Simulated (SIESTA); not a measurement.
## Sensitivity of a calculation on LaBr3 (P6_3/m, 8 atoms in the cell) to its settings

```xyz
8
Lattice="7.9648 0.0000 0.0000 -3.9824 6.8977 0.0000 0.0000 0.0000 4.5119" Properties=species:S:1:pos:R:3 pbc="T T T"
Br     1.8771     2.0609     1.1280
Br    -0.8463     2.6560     3.3839
Br     5.2415     0.5951     1.1280
Br     2.1053     4.8368     3.3839
Br     4.8287     4.2417     1.1280
Br    -1.2591     6.3026     3.3839
La     0.0000     4.5985     1.1280
La     3.9824     2.2992     3.3839
```

Base run A: GGA PBEsol, numerical atomic orbitals DZP, PseudoDojo PBEsol standard norm-conserving potentials (rewritten from UPF to PSML) run with SIESTA, self-consistent single point.

Its settings: XC.functional = GGA; XC.authors = PBEsol; potentials = PseudoDojo PBEsol standard; PAO.BasisSize = DZP; PAO.EnergyShift = 0.01 Ry; MeshCutoff = 400 Ry; kgrid.MonkhorstPack = 3 3 5; OccupationFunction = FD; ElectronicTemperature = 0.1 eV; MaxSCFIterations = 150; SCF.Mixer.Method = Pulay; SCF.Mixer.Weight = 0.2; SCF.Mixer.History = 6; SCF.DM.Tolerance = 1.0E-05.

The starting cell comes from a database of published, mostly measured structures (it also holds non-ambient and calculated ones), without a prior relaxation at this level. Values carry the incompleteness of an atom-centred basis.

ΔF is the free energy per atom less that of run A. 

Run A gave: pressure (GPa) -1.88; largest force (eV/Å) 0.031; gap on the mesh (eV) 3.466; k-points 23; valence electrons 64.

Runs:
- B: MeshCutoff: 400 Ry → 360 Ry
- C: 1 x 1 x 2 supercell, mesh divided and rounded up; kgrid.MonkhorstPack: 3 3 5 → 3 3 3
- D: kgrid.MonkhorstPack: 3 3 5 → 5 5 7
- E: lattice scaled by 0.97
- F: MaxSCFIterations: 150 → 300; SCF.Mixer.Weight: 0.2 → 0.1
- G: MaxSCFIterations: 150 → 300; SCF.Mixer.Method: Pulay → Broyden; SCF.Mixer.Weight: 0.2 → 0.1; SCF.Mix: default → Hamiltonian
- H: PAO.SplitNorm: default → 0.2

Question: What does run H change against A?

Answer: The free energy rises by 10.5 meV/atom, the pressure moves little (-1.88 to -1.90 GPa), the largest force moves little (0.031 to 0.028 eV/Å) and the gap on the mesh hardly changes (3.466 to 3.464 eV).

Question: What does run E change against A?

Answer: The free energy goes up by 9.3 meV/atom, the pressure goes from -1.88 to 3.43 GPa, the largest force goes from 0.031 to 0.449 eV/Å and the gap on the mesh goes from 3.466 to 3.484 eV.

```csv
run,ΔF (meV/atom),pressure (GPa),largest force (eV/Å),gap on the mesh (eV),k-points,valence electrons
A,0.00,-1.88,0.031,3.466,23,64
B,-0.02,-1.88,0.031,3.466,23,64
C,-0.01,-1.88,0.031,3.466,14,128
D,0.00,-1.88,0.031,3.466,88,64
E,9.3,3.43,0.449,3.484,23,64
F,0.00,-1.88,0.031,3.466,23,64
G,0.00,-1.88,0.031,3.466,23,64
H,10.5,-1.90,0.028,3.464,23,64
```
